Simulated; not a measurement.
Band offsets of CdTe less MgTe at a (110) junction, both in the zinc blende type (MgTe held in this type, which need not be the stable form) on the lattice of MgTe, plain interfaces, from a 7/7 superlattice relaxed at PBE. Every level ran on that geometry; hybrids on coarser meshes.

Values marked by level come from PBE (plane waves to 420 eV, PAW); PBE with spin-orbit coupling (plane waves to 420 eV, PAW); HSE06 (plane waves to 420 eV, PAW); HSE06 with spin-orbit coupling (plane waves to 420 eV, PAW). Geometries and values that name no level are of the first. Values not marked SOC have no spin–orbit coupling. Its k-point mesh 5×4×1, Fermi–Dirac width 0.01 eV. HSE06 ran on meshes of its own (4×3×4, 4×3×1); its edges and gaps are taken over the mesh and over extra points off it, mostly where PBE has its edges.

```
level                             valence offset (eV)  conduction offset (eV)  alignment
--------------------------------  -------------------  ----------------------  ---------
PBE                                             +0.67                   -1.09     type I
PBE+SOC                                         +0.67                   -1.07     type I
HSE06 edges, PBE line-up                          ___                     ___        ___
HSE06                                             ___                     ___          –
HSE06+SOC edges, PBE+SOC line-up                  ___                     ___        ___
```

### Question
Fill in the missing entries.

### Answer

- HSE06 edges, PBE line-up, valence offset (eV): +0.72
- HSE06 edges, PBE line-up, conduction offset (eV): -1.03
- HSE06 edges, PBE line-up, alignment: type I
- HSE06, valence offset (eV): +0.71
- HSE06, conduction offset (eV): -1.04
- HSE06+SOC edges, PBE+SOC line-up, valence offset (eV): +0.73
- HSE06+SOC edges, PBE+SOC line-up, conduction offset (eV): -1.03
- HSE06+SOC edges, PBE+SOC line-up, alignment: type I

Against the last row, PBE's valence offset differs by -0.06 eV and its conduction offset by -0.06 eV (PBE less that row).
